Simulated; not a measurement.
SrSnO3 (Pm-3m, No. 221, 5 atoms in the cell; start mp-546973; a measured phase of this formula has another space group), treated with r²SCAN (PAW).

Run with plane-wave cutoff 500 eV, 10×10×10 k mesh, Fermi–Dirac smearing 0.05 eV, scalar-relativistic PAW data made under PBE.

Cell (relaxed at this level):

SnSrO$_{3}$ has the cubic space group Pm-3m (No. 221), the cubic perovskite structure, Pearson symbol cP5. Lattice parameters: a = b = c = 4.060 Å, α = β = γ = 90.00°. Sr on 1b is coordinated by 12 O at 2.871 Å (cuboctahedral). Sn on 1a is coordinated by 6 O at 2.030 Å (octahedral). O on 3d has 2 Sn at 2.030 Å and 4 Sr at 2.871 Å (octahedral). (Neighbours: up to the widest gap in distance over summed covalent radii, below 1.35, at either atom; cation-cation and far metal-metal contacts left out.)

Problem. What does this level give for the band gap?

Solution. 
- band gap = 2.20 eV (on the SCF k mesh)

Note: the relaxation could not lower the start's symmetry, so the cell can be a saddle point above a distorted one.

Spin–orbit coupling is not included.

Computing time: about 60 core-seconds (a rough figure).

A start named mp-… is a Materials Project structure, which need not be a measured phase.
